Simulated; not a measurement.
Terminations of the (331) surface of germanium, measured from the surface 'H on every dangling bond'. Atoms come from or go to: Cl: ½ Cl2(g), H: ½ H2(g). ΔE is the energy of forming the row's surface from that one (negative: more stable at these reservoirs); the vacuum level's shift is aligned on the shared bottom. No zero-point or thermal terms. These are constructed structures in small cells; real faces may alloy, dewet or reconstruct in larger ones, and not all known structures of the face are among them. Slabs of about 12 Å with all that they carry, Fermi-Dirac smearing of 0.025 eV. Bottom of the slabs: built like the top, H on every dangling bond, free. Relaxed from the named starts with such symmetry as they have, on meshes of like density; energies extrapolated to zero smearing; no spin-orbit coupling, no U. Spin-polarised runs, if any, are marked in brackets, and their order is one that fits the cell; the others ran without spin. A dash marks a value that is undefined for that row (no clear gap, or no work function of a gapped slab) or was not read reliably on its mesh.

Level of theory: PBE (plane waves to 420 eV, PAW).

| surface | atoms added per 1x1 | ΔE per 1x1 (eV) | slab gap (eV) | shift of the vacuum level (eV) | work function (eV) |
|---|---|---|---|---|---|
| Cl on a one-bond Ge at depth 0.0 Å, H on the other 5 dangling bonds | +0.5 Cl, -0.5 H | -0.75 | 0.64 | 0.62 | – |
| H on 5 of 6 dangling bonds, none on a one-bond Ge at depth 1.3 Å [spin, 1.0 μB a cell] | -0.5 H | 0.38 | – | 0.05 | – |
| Cl on a one-bond Ge at depth 0.3 Å, H on the other 5 dangling bonds | +0.5 Cl, -0.5 H | -0.75 | 0.64 | 0.41 | – |
| H on every dangling bond | none | 0.00 | 0.64 | 0.00 | – |
| H on 5 of 6 dangling bonds, none on a one-bond Ge at depth 0.3 Å [spin, 0.9 μB a cell] | -0.5 H | 0.36 | – | 0.10 | 4.53 |
| H on 5 of 6 dangling bonds, none on a one-bond Ge at depth 0.0 Å [spin, 1.0 μB a cell] | -0.5 H | … | – | 0.08 | – |

Task: Complete the blanks.

Result: 
- H on 5 of 6 dangling bonds, none on a one-bond Ge at depth 0.0 Å [spin, 1.0 μB a cell], ΔE per 1x1 (eV): 0.37
